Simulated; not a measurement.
Input:

```xyz
2
Lattice="0.0327 2.8665 2.8665 2.8665 0.0327 2.8665 2.8992 2.8992 0.0000" Properties=species:S:1:pos:R:3 pbc="T T T"
Zn     0.0000     0.0000     0.0104
Se     1.4496     1.4496     1.4228
```

No spin polarisation.

Level of theory: Kohn–Sham DFT with the PBE functional, run with PAW and 420 eV plane waves, no spin-orbit coupling. Γ-centred 10×10×10 mesh, Fermi–Dirac width 0.05 eV.

Q: Predict the valence-band top at Γ, gap character, electron mass and stress.

A: 
- Valence-band top at Γ (three highest levels, from the VBM) = 0.00, -0.07, -0.12 eV
- Gap character = direct at Γ
- Electron mass = 0.090 mₑ (at Γ)
- Stress (xx, yy, zz, yz, xz, xy; compression positive) = (0.01, 0.01, -0.01, 0.00, 0.00, -0.85) GPa

The cells carry an imposed strain or load. Masses are band curvatures over ±0.01 Å⁻¹ around the edge. No phonon test of stability was made. The cell was made from ZnSe in the zinc blende structure (space group F-43m, No. 216) by this change: tensor shear ε_xy = +1.14 %.
